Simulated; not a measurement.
Alloy series in BaTiO3

Take BaTiO$_{3}$ in the cubic perovskite structure (space group Pm-3m, No. 221; a = 3.9940 Å) as the base.

The other end (x = 1) is BaZrO$_{3}$ in the cubic perovskite structure (space group Pm-3m, No. 221): 14.87 Å³/atom, gap 3.73 eV.

Zr replaces a fraction x of Ti; each row is one arrangement (x, atoms in the cell, starting space group or random), fully relaxed.

The values are results of plane-wave PAW DFT at the r2SCAN level (unnamed code 500 eV), no SOC, not measurements.

Notes on the quantities. gap character: in this cell's own zone, which can be folded.

| change | band gap | density | mixing energy | gap character |
|---|---|---|---|---|
| base | 2.17 eV | 6.08 g/cm³ | – | – |
| x(Zr) = 0.5, 10 atoms, P4/mmm (Zr and Ti in alternating layers along c) | 2.22 eV | 6.11 g/cm³ | +14 meV/atom | indirect, M → Γ |
| x(Zr) = 0.5, 10 atoms, Fm-3m (rock-salt order of Zr and Ti) | 2.81 eV | 6.16 g/cm³ | -4 meV/atom | direct at Γ |
| x(Zr) = 0.5, 10 atoms, P4/mmm (Zr and Ti in separate columns along c, alternating like a chequerboard across it) | 2.69 eV | 6.14 g/cm³ | +9 meV/atom | indirect, Z → Γ |

These are small ordered cells, not random alloys; other orderings at the same x differ. Stability against distortions was not tested. The final runs are not spin-polarised. Many cubic perovskites are stable only at high temperature; tilts and polar distortions were not tested. This is not the structure that BaTiO3 has at room temperature and ambient pressure. k-point labels follow each cell's own Brillouin zone.
